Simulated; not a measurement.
Starting geometry of a relaxation of a model of amorphous IGZO (In₁₈Ga₁₈Zn₁₈O₇₂), as a machine-learned potential (CHGNet) left it. It is a model cell: composition and starting density were chosen by hand, and all elements were melted together.

```xyz
126
Lattice="11.6711 0.0000 0.0000 0.0000 11.6711 0.0000 0.0000 0.0000 11.6711" Properties=species:S:1:pos:R:3 pbc="T T T"
In     1.8223     7.8501     9.6521
In    11.6581     6.6790     3.7604
In     6.1161     3.5598    10.0255
In     8.0222     6.2801    10.0077
In     8.0887     3.2470     3.6988
In     2.3045     3.5844     9.5095
In     4.8449     5.8625     8.1212
In     1.1694     5.7661     0.6038
In     6.4405     5.1226     1.7116
In     6.2408     0.8698     4.8867
In     4.3609     6.4458    11.3577
In     3.2745     7.3619     5.8571
In     8.4894    11.2898     2.7197
In     4.8760     9.3432    10.0894
In     9.1327     9.4840     5.6359
In     2.6247     0.4056     1.7033
In     5.7286     9.6091     6.2000
In     6.8525     0.3207     8.3603
Ga     7.0828     8.2489     0.5742
Ga     7.9694     9.0249     8.8864
Ga    11.1582     5.1781     9.5101
Ga     4.8823     4.0790     4.9506
Ga     0.9917     1.2168     7.5423
Ga     3.6703     3.3945     0.9595
Ga     8.3889     7.5844     3.3159
Ga    10.1429     9.0249    11.3558
Ga     7.7446     4.1305     6.9101
Ga     8.6645     2.4364     0.3008
Ga    10.1316     5.9407     6.3676
Ga     0.2338     0.5115     4.4301
Ga     1.6795    11.5430    10.2642
Ga    11.2380     0.3094     1.0519
Ga     0.2012     2.8784    11.6580
Ga     2.9195    10.1103     7.7207
Ga     6.4641     6.5160     5.4934
Ga     3.4435    10.4513     4.1716
Zn    11.0545     9.6806     2.9482
Zn     9.5972     2.6461     8.9823
Zn     5.1475    10.0184     1.7910
Zn    10.2697    11.1008     8.6468
Zn     1.9198     8.7403     1.5645
Zn    10.6942     8.0440     8.4162
Zn     0.0378     3.3030     2.8227
Zn     4.1431     1.4543     7.2131
Zn     7.7603    11.0212    11.3325
Zn     3.2600     5.7340     3.2607
Zn     5.8919     1.3281     1.4920
Zn     9.1187     1.0882     6.2182
Zn     1.7657     4.5650     6.1965
Zn     2.8183     2.2606     4.1995
Zn     4.6122     0.9391    10.5722
Zn    10.9039     3.1904     5.6688
Zn     0.4651     8.8806     5.9749
Zn     9.6381     5.5177     1.0618
O      1.8177     2.9274     7.5424
O     11.4754     8.4640    10.2044
O      6.2142     4.1880     3.5772
O      1.7341     8.6323     7.5898
O      1.2058     5.7573    10.0593
O      5.1215     8.4317     0.4170
O     10.4871     9.6743     7.3219
O      2.1222     3.8074     0.0087
O     11.6111     3.3201     9.7867
O      0.8589     2.3308     4.3282
O      3.6433     2.2114     2.3527
O      6.9752     4.9405     8.5865
O      5.3430    10.6499     4.0678
O      7.0600     1.3983     3.0868
O      3.0582     4.2506     4.6434
O      1.5687     7.7065     4.7347
O      1.4406     5.5008     2.6640
O      4.5494     2.2102     5.3516
O      0.8580     1.7839     1.4178
O      8.1034     2.8152    10.2649
O      9.1365     9.3006     3.4068
O      2.4218     7.4256     0.1777
O      9.6151     3.7657     7.3536
O      0.3030     0.3311     9.0562
O      8.3506    11.4349     4.9635
O      7.3791     8.0703     4.9061
O      8.2582     3.8846     1.4748
O     11.5955    10.3626     4.7654
O      4.7264     9.8838     8.0984
O      8.8698     7.6877     0.1073
O      7.1529     9.9995     1.3518
O     11.0924     6.1676     7.9721
O      3.9798     7.4079     9.5225
O     11.6158     5.0470     5.4656
O      5.3480     1.8938     8.8087
O     10.0524     3.0440     3.8990
O      9.7466     5.3186    10.7029
O      6.3962     5.5273    11.2826
O      3.5285     9.5205     5.7523
O      7.0079     7.1161     2.1177
O      2.9394     5.7770     7.1907
O     10.1789    10.3861     0.9268
O      2.6504    10.0182     9.7635
O      2.5513     0.2222     7.2213
O      0.1913     8.1439     2.0795
O      7.5617     9.9764     7.3616
O      3.2177     9.8424     2.3939
O      9.6764     6.3001     2.8879
O      5.4659     7.4812     6.8057
O      9.0550    10.1209    10.0450
O      5.2270     2.6924     0.1176
O     10.4105     7.6105     5.4575
O      2.7055     1.4373    10.2196
O      8.7779     7.4540     8.4313
O      7.6344     2.5124     5.8057
O      4.5392     0.0236     0.7829
O      1.2045    11.0704     0.3728
O      8.2927     5.6037     5.8526
O      5.6523     0.1154     6.6831
O      4.7158     6.4364     4.4048
O      6.1342    11.1930    10.1931
O      2.2767     0.2071     3.9128
O      7.8509     0.8658     0.8388
O     10.3667     1.6669    11.6699
O      6.8077     8.2714    10.1517
O     10.6627     0.2692     2.8857
O     11.2094     1.2027     6.2803
O      4.1863     4.6196     9.7687
O      4.2441     5.1690     1.4586
O      8.9237     0.8597     8.1981
O      5.8550     4.7820     6.3550
O     11.2701     4.3062     1.0719
```

Computed with PBE, scalar-relativistic without spin-orbit coupling (plane waves to 420 eV, PAW). Sampling: the zone centre alone; Fermi-Dirac width 0.02 eV; no spin polarisation. The cell may change its volume, not its shape.

Neighbours within In-In 3.12 Å, In-Ga 2.90 Å, In-Zn 2.90 Å, In-O 2.66 Å, Ga-Ga 2.68 Å, Ga-Zn 2.68 Å, Ga-O 2.44 Å, Zn-Zn 2.68 Å, Zn-O 2.40 Å, O-O 1.58 Å count as bonded. Two cations that share two anions don't count as bonded, nor two that share one unless they lie closer than In-In 3.04 Å, In-Ga 2.82 Å, In-Zn 2.82 Å, Ga-Ga 2.61 Å, Ga-Zn 2.61 Å, Zn-Zn 2.61 Å.

Problem. What does the relaxation do?

Solution. The energy falls by 7 meV/atom in 21 steps, and the largest force component goes from 0.30 to 0.012 eV/Å. Self-consistency was reached. The volume changes by +2.1 %, to 1623.2 Å³ (the energy change holds a step of up to some meV/atom where a fresh plane-wave basis is taken at the new cell). Stress components of up to 1.4 GPa stay. Mean coordination at one set of cut-offs (metal atoms count anions alone where O, N, F or Cl are present): In 5.89 to 5.72, Ga 4.44 to 4.28, Zn 4.28 to 4.11, O 3.65 to 3.53.

Problem. Which 6 atoms move most, and how (Å, apart from the cell's own change and a common shift)?

Solution. 
```json
[
 {"atom": "O119", "dx": "-0.25", "dy": "-0.38", "dz": "-0.78"},
 {"atom": "O77", "dx": "0.12", "dy": "0.06", "dz": "0.89"},
 {"atom": "O112", "dx": "0.56", "dy": "-0.59", "dz": "-0.05"},
 {"atom": "O96", "dx": "-0.37", "dy": "0.20", "dz": "-0.47"},
 {"atom": "O114", "dx": "-0.30", "dy": "0.53", "dz": "-0.16"},
 {"atom": "Ga35", "dx": "-0.49", "dy": "0.23", "dz": "-0.25"}
]
```
